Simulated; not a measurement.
```xyz
16
Lattice="-0.0055 4.4382 4.4415 4.4382 -0.0055 4.4415 4.4327 4.4327 0.0000" Properties=species:S:1:pos:R:3 pbc="T T T"
Zr     0.0000     0.0000     0.0000
Ti     2.2164     2.2164     0.0000
Zr     2.2191    -0.0027     2.2207
Ti     4.4355     2.2136     2.2207
Zr    -0.0027     2.2191     2.2207
Ti     2.2136     4.4355     2.2207
Ti     2.2164     2.2164     4.4415
Zr     4.4327     4.4327     4.4415
N      2.2643     2.2643     2.2207
N      4.3839     4.3839     2.2207
N      4.4355     2.2136     4.3924
N      6.6518     4.4300     4.4905
N      2.2136     4.4355     4.3924
N      4.4300     6.6518     4.4905
N      4.4816     4.4816     6.6622
N      6.6012     6.6012     6.6622
```

Method: PBE (plane waves to 420 eV, PAW). Scalar-relativistic, without spin–orbit coupling; the runs are not spin-polarised. Its k-point mesh 5×5×5, Fermi–Dirac width 0.05 eV.

Task: The cell above is the relaxed one. Work out from its lattice and positions the composition and order of this alloy cell, and its volume per atom and bond lengths.

Result: A 16-atom cell of (Ti,Zr)N started in the rock salt structure, site fractions Ti 0.500, Zr 0.500, short-range order -0.17 among the nearest mixed sites of the first mixed sublattice (0 is random, a negative value favours unlike neighbours), space group Imma at the end, an ordered arrangement that its symmetry holds.
```
Quantity                                                                                        Result
--------------------------------------------------------  --------------------------------------------
volume per atom                                                                               10.94 Å³
N–Zr bonds (within 1.22 times the sum of covalent radii)  2.244 Å on average, from 2.220 to 2.270 (24)
N–Ti bonds (within 1.22 times the sum of covalent radii)  2.196 Å on average, from 2.171 to 2.222 (24)
```
